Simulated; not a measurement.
A structure of Si 2H with hex-I1-pair stacking, 10 layers (in a parent form that need not be the stable one) off equilibrium:

```yaml
crystal:
  lattice:
    - [3.85159, 0.00000, 0.00000]
    - [-1.92580, 3.33558, 0.00000]
    - [0.00000, 0.00000, 31.82628]
  atoms:
    - { symbol: Si, position: [0.00000, 0.00000, 0.00000] }
    - { symbol: Si, position: [0.00000, 0.00000, 0.07500] }
    - { symbol: Si, position: [0.33333, 0.66667, 0.10000] }
    - { symbol: Si, position: [0.33333, 0.66667, 0.17500] }
    - { symbol: Si, position: [0.00000, 0.00000, 0.20000] }
    - { symbol: Si, position: [0.00000, 0.00000, 0.27500] }
    - { symbol: Si, position: [0.33333, 0.66667, 0.30000] }
    - { symbol: Si, position: [0.33333, 0.66667, 0.37500] }
    - { symbol: Si, position: [0.00000, 0.00000, 0.40000] }
    - { symbol: Si, position: [0.00000, 0.00000, 0.47500] }
    - { symbol: Si, position: [0.66667, 0.33333, 0.50000] }
    - { symbol: Si, position: [0.66667, 0.33333, 0.57500] }
    - { symbol: Si, position: [0.00000, 0.00000, 0.60000] }
    - { symbol: Si, position: [0.00000, 0.00000, 0.67500] }
    - { symbol: Si, position: [0.66667, 0.33333, 0.70000] }
    - { symbol: Si, position: [0.66667, 0.33333, 0.77500] }
    - { symbol: Si, position: [0.00000, 0.00000, 0.80000] }
    - { symbol: Si, position: [0.00000, 0.00000, 0.87500] }
    - { symbol: Si, position: [0.66667, 0.33333, 0.90000] }
    - { symbol: Si, position: [0.66667, 0.33333, 0.97500] }
```

Computed with PBE (plane waves to 420 eV, PAW). No spin–orbit coupling. Its k-point mesh 9×9×2, Fermi–Dirac width 0.01 eV.

Q: What forces act on the atoms (eV/Å, in the order given), and what is the pressure?

A: 
```json
[
 {"atom": "Si1", "Fx": "0.000", "Fy": "0.000", "Fz": "0.171"},
 {"atom": "Si2", "Fx": "0.000", "Fy": "0.000", "Fz": "-0.171"},
 {"atom": "Si3", "Fx": "0.000", "Fy": "0.000", "Fz": "0.018"},
 {"atom": "Si4", "Fx": "0.000", "Fy": "0.000", "Fz": "-0.056"},
 {"atom": "Si5", "Fx": "0.000", "Fy": "0.000", "Fz": "0.071"},
 {"atom": "Si6", "Fx": "0.000", "Fy": "0.000", "Fz": "-0.071"},
 {"atom": "Si7", "Fx": "0.000", "Fy": "0.000", "Fz": "0.056"},
 {"atom": "Si8", "Fx": "0.000", "Fy": "0.000", "Fz": "-0.018"},
 {"atom": "Si9", "Fx": "0.000", "Fy": "0.000", "Fz": "0.171"},
 {"atom": "Si10", "Fx": "0.000", "Fy": "0.000", "Fz": "-0.171"},
 {"atom": "Si11", "Fx": "0.000", "Fy": "0.000", "Fz": "0.018"},
 {"atom": "Si12", "Fx": "0.000", "Fy": "0.000", "Fz": "-0.057"},
 {"atom": "Si13", "Fx": "0.000", "Fy": "0.000", "Fz": "0.069"},
 {"atom": "Si14", "Fx": "0.000", "Fy": "0.000", "Fz": "-0.071"},
 {"atom": "Si15", "Fx": "0.000", "Fy": "0.000", "Fz": "0.068"},
 {"atom": "Si16", "Fx": "0.000", "Fy": "0.000", "Fz": "-0.068"},
 {"atom": "Si17", "Fx": "0.000", "Fy": "0.000", "Fz": "0.071"},
 {"atom": "Si18", "Fx": "0.000", "Fy": "0.000", "Fz": "-0.069"},
 {"atom": "Si19", "Fx": "0.000", "Fy": "0.000", "Fz": "0.057"},
 {"atom": "Si20", "Fx": "0.000", "Fy": "0.000", "Fz": "-0.018"}
]
```

Pressure: 0.00 GPa.
